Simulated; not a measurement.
The parent structure is TiAl (space group P4/mmm, No. 123; a = 2.797 Å, c = 4.032 Å).

One thing is altered: full substitution Ti → Gd; the structure is relaxed again.

Levels (PAW): PBEsol (420 eV, no spin-orbit coupling); r2SCAN (500 eV, no spin-orbit coupling).

The geometry is relaxed with PBEsol and turns cubic (CsCl type, Pm-3m, a = 3.584 Å). The cell holds one Gd atom, so only ferromagnetic order is possible in it.

| Quantity | Result |
|---|---|
| PBEsol largest site moment | 7.0 μB |
| PBEsol magnetic state | ferromagnetic |
| PBEsol pressure | 0.0 GPa |

### Question
What does r2SCAN give at this geometry for the largest site moment and pressure?

### Answer
The largest site moment rises by 0.1 μB (7.0 μB → 7.1 μB); the pressure goes from zero to 2.5 GPa.

Antiferromagnetic order, which needs a larger cell, was not tried. The state of the f shell was not checked for lower solutions. Higher levels are single points at the geometry relaxed with the first level. Swap products start from the parent's structure and symmetry; they can be hypothetical, and stability was not tested. No spin polarisation for TiAl.
